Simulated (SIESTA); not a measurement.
How far to go with the cutoff of the real-space grid: FePt (P4mm, 2 atoms in the cell)

```
FePt
1.0
    2.73360     0.00000     0.00000
    0.00000     2.73360     0.00000
    0.00000     0.00000     3.72855
Fe Pt
1 1
Cartesian
  0.00000   0.00000   0.05000
  1.36680   1.36680   1.86427
```
Moments meant for the start (each program seeds them in its own way; μB, in the order of the atoms Fe Pt): 3.0 0.0.

Method of the run: GGA PBE, numerical atomic orbitals DZP, PseudoDojo PBE standard norm-conserving potentials (rewritten from UPF to PSML) in SIESTA.

Base settings: XC.functional = GGA; XC.authors = PBE; potentials = PseudoDojo PBE standard; PAO.BasisSize = DZP; PAO.EnergyShift = 0.01 Ry; MeshCutoff = 300 Ry; kgrid.MonkhorstPack = 4 4 3; OccupationFunction = MP; OccupationMPOrder = 0; ElectronicTemperature = 1160.45 K.

The second cell is the first with its lattice scaled by 0.98.

The mesh stays at the base's, so the ladder's end is converged at best in this setting alone.

Only quantities that move along the ladder and can be compared are tabulated.

The starting cell has typed, rounded lattice constants, without a prior relaxation at this level. Its lattice was rescaled by up to half a per cent. One atom was moved a little off its site on purpose. With one magnetic atom in the cell only a parallel order is possible. Values carry the incompleteness of an atom-centred basis. Without a gap this mesh is coarse (it stands for a supercell whose shortest vector is 11 Å).

Steps (MeshCutoff): 105 Ry (115 Ry used); 120 Ry (148 Ry used); 165 Ry (179 Ry used); 180 Ry (204 Ry used); 240 Ry (258 Ry used); 300 Ry (318 Ry used); 330 Ry (333 Ry used); 360 Ry (379 Ry used); 405 Ry (458 Ry used); 525 Ry (580 Ry used); 720 Ry (814 Ry used).

Task: What is the coarsest MeshCutoff that holds the pressure within 0.2 GPa?

Result: Not settled: the last two steps still differ by 0.11 GPa, over half the tolerance, so the ladder does not show it.

Task: What is the state of the free energy at the end of the ladder?

Result: Still drifting one way, by 0.40 meV/atom over the last two steps, so the last step is no safe reference.

Task: What is the coarsest MeshCutoff that holds the energy of the compressed cell less the first within 1 meV/atom of the last step, with all finer ones?

Result: 180 Ry (204 Ry used); the step before is off by 1.6 meV/atom.

| MeshCutoff | free energy less the last step's (meV/atom) | energy of the compressed cell less the first (meV/atom) | pressure (GPa) | largest difference of a force vector from the last step's (eV/Å) |
|---|---|---|---|---|
| 105 Ry (115 Ry used) | -21.43 | 31.96 | 0.24 | 0.033 |
| 120 Ry (148 Ry used) | -9.34 | 25.81 | 0.17 | 0.012 |
| 165 Ry (179 Ry used) | -5.13 | 35.15 | 0.34 | 0.010 |
| 180 Ry (204 Ry used) | -4.21 | 34.23 | 0.32 | 0.005 |
| 240 Ry (258 Ry used) | -1.30 | 33.83 | 0.06 | 0.004 |
| 300 Ry (318 Ry used) | -1.07 | 33.88 | -0.03 | 0.007 |
| 330 Ry (333 Ry used) | -0.68 | 33.49 | 0.07 | 0.005 |
| 360 Ry (379 Ry used) | -0.47 | 33.47 | -0.07 | 0.001 |
| 405 Ry (458 Ry used) | -0.40 | 33.74 | -0.01 | 0.001 |
| 525 Ry (580 Ry used) | -0.25 | 33.72 | -0.10 | 0.004 |
| 720 Ry (814 Ry used) | 0.00 | 33.58 | 0.01 | 0.000 |

The energy difference between the two cells stays within 1 meV/atom of the last step's from 180 Ry on, the total only from 330 Ry on: much of the error is common to both cells and cancels.

Left out of this page: 2 runs of the series outside the window shown, repeating another row's setting, or not comparable.
